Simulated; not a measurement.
The parent structure is CdGeAs$_{2}$ in the chalcopyrite structure (space group I-42d, No. 122; a = 5.874 Å, c = 11.226 Å).

Structures relaxed with LDA/PAW, no spin-orbit coupling.

Base:

Simulated powder pattern, Cu Kα, λ = 1.54184 Å (kinematic, ideal powder, no thermal factors, no anomalous dispersion; the 14 strongest lines at most, above 2 %, up to 2θ = 90°):

```csv
2θ (°),I/Imax (%),hkl
26.70,100,(112)
35.09,3.4,(211)
43.58,25,(220)
44.66,48,(204)
51.85,30,(312)
53.73,14,(116)
63.34,7.7,(400)
66.65,3.6,(008)
70.00,5.7,(332)
71.58,11,(316)
80.79,15,(424)
83.06,7.4,(228)
86.19,6.4,(512)
87.69,3.2,(336)
```

Modification: a hydrostatic pressure of 2.1 GPa.

### Question
Where do the lines fall after the change?

### Answer

Simulated powder pattern, Cu Kα, λ = 1.54184 Å (kinematic, ideal powder, no thermal factors, no anomalous dispersion; the 14 strongest lines at most, above 2 %, up to 2θ = 90°):

| 2θ (°) | d (Å) | I/Imax (%) | hkl |
|---|---|---|---|
| 26.97 | 3.306 | 100 | (112) |
| 35.43 | 2.534 | 3.4 | (211) |
| 44.01 | 2.058 | 25 | (220) |
| 45.15 | 2.008 | 47 | (204) |
| 52.38 | 1.747 | 30 | (312) |
| 54.37 | 1.687 | 14 | (116) |
| 63.99 | 1.455 | 7.7 | (400) |
| 67.51 | 1.387 | 3.5 | (008) |
| 70.75 | 1.332 | 5.7 | (332) |
| 72.44 | 1.305 | 11 | (316) |
| 81.74 | 1.178 | 15 | (424) |
| 84.16 | 1.150 | 7.4 | (228) |
| 87.20 | 1.118 | 6.4 | (512) |
| 88.80 | 1.102 | 3.2 | (336) |

The indices refer to the base's conventional cell; one index is shown for lines that coincide.

Load acts through the strain it causes; cell and atoms are relaxed under it. No phonon test of stability was made.
